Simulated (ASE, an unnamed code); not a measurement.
CaF2 (fluorite type), cell Ca32F64, begun in the crystal structure [in the CHGNet run: it stayed crystalline; mean temperature 290 K (target 300 K); density 3.00 g/cm³, volume +6 % from the start crystal's], 300 K. 6 frames were taken from MD with the machine-learned potential CHGNet 0.3.0 run with ASE and computed both with the unnamed code with PBE and with the machine-learned potential CHGNet 0.3.0.

| Property | Result |
|---|---|
| plane-wave cutoff | 420 eV |
| k-points | Γ only |
| Fermi-Dirac width | 0.026 eV |
| spin | not polarised; no spin-orbit coupling |

The cell was prepared with CHGNet: settle: 800 steps of 1.5 fs, 300 K, Langevin with a Berendsen-type barostat every 10 steps; hold: 300 steps, 300 K, NVT (Langevin) at the mean cell. A crystal that survives a few picoseconds in a small periodic cell needn't be the stable phase at this temperature. On the run's last frame a denser k-mesh moved the forces by 0.001 eV/Å rms, the static pressure by -0.02 GPa and the free energy by -1 meV/atom, which is about how far such values are converged in k-points; the cutoff was not varied.

**Question.** Is the potential accurate for this state? Give its errors.

**Answer.** 
The rms force component in DFT is 0.40 eV/Å. The rms force difference, CHGNet less DFT comes out as 0.059 eV/Å. The relative force difference is 15 % and the slope of CHGNet against DFT forces is 0.87. The rms difference of relative energies comes out as 0.1 meV/atom and the spread of DFT energies over the frames is 1.5 meV/atom. The static pressure, CHGNet less DFT comes out as +0.22 GPa and the force difference by element is Ca 0.082, F 0.043 eV/Å.
Forces are off by 15 % of their rms size. The potential was trained on another code's PBE and PBE+U relaxation paths of database crystals (MPtrj), so part of the difference may be that of settings. The k-mesh explains little of the force difference: a denser one moves the DFT forces of one frame by 0.001 eV/Å rms and its pressure by -0.02 GPa.
